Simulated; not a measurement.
Si on the 1x1 (110) surface of bcc Ta, one in a 2x2 cell, energies for each (31.2 Å²). Energies are against bulk silicon, per atom (not a free Si atom), without zero-point or thermal terms; each row is named by its start. Symmetry keeps Si from sliding sideways off its site, so a weaker site needn't be a true minimum.

Method: PBE (plane waves to 420 eV, PAW).

Q: Which site binds most strongly?
(A) bridge Ta-Ta (span 2.9 Å)
(B) bridge Ta-Ta (span 3.3 Å)
(C) top Ta

A: B, bridge Ta-Ta (span 3.3 Å). Adsorption energies: bridge Ta-Ta (span 3.3 Å) -0.50 eV; bridge Ta-Ta (span 2.9 Å) 0.22 eV; top Ta 0.78 eV.
